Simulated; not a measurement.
Consider MgS in the rock salt structure (space group Fm-3m, No. 225; a = 5.1551 Å).

The values are results of PBE-D3(BJ), spin-orbit coupling left out, not measurements.

Free-standing slabs (2 atom(s) a layer) normal to the stacking axis with 15 Å of vacuum; in-plane cell relaxed.

One change was made to it. Results:

The gap character amounts to direct at M; the band gap shrinks by 0.20 eV to 2.65 eV; the shortest interatomic distance decreases by 0.1092 Å, from 2.578 Å to 2.468 Å; the excess energy per area of both faces (slab less bulk energy over the cell's area: twice a surface energy) comes out as 1.56 J/m².

Which of these changes matches the shifts?
A. 2 layers
B. 3 layers
C. 1 layer

C, 1 layer. For comparison, the band gap in the other runs: 3 layers gives 2.93 eV; 2 layers gives 3.42 eV.

Slab and bulk use different k-meshes, which limits the precision of the excess energy. Stability against distortions was not tested. The base started in Pnma and relaxed to Fm-3m at this level. k-point labels follow each cell's own Brillouin zone.
